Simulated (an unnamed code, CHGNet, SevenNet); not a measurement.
# BaSi2 (P-3m1, No. 164, 3 atoms in the cell; start mp-7655; a measured phase of this formula has another space group): properties by level of theory

| level (code) | lattice parameter a (Å) | lattice parameter c (Å) | formation enthalpy (eV/atom) |
|---|---|---|---|
| CHGNet 0.3.0 | 4.058 | 5.446 | -0.402 |
| SevenNet-l3i5 | 4.070 | 5.414 | -0.359 |
| PBE (unnamed code) | 4.071 | ? | ? |
| PBE-D4 (unnamed code) | 4.031 | 5.259 | ? |

Task: Some entries are withheld; supply them.

Result: 
- PBE (unnamed code), lattice parameter c (Å): 5.335
- PBE (unnamed code), formation enthalpy (eV/atom): -0.370
- PBE-D4 (unnamed code), formation enthalpy (eV/atom): -0.387

Caveats: a distance lies near a switch of the dispersion term, which can move the cell (PBE-D4); the energies of CHGNet 0.3.0 can hold anion corrections fitted to measured formation enthalpies (CHGNet 0.3.0); the relaxation could not lower the start's symmetry, so the cell can be a saddle point above a distorted one (CHGNet 0.3.0, SevenNet-l3i5, PBE, PBE-D4). The unnamed code's density-functional and Hartree–Fock values are scalar-relativistic unless marked +SOC, with PAW data made under PBE.

Computed values are for the static lattice.

A start named mp-… is a Materials Project structure, which need not be a measured phase.
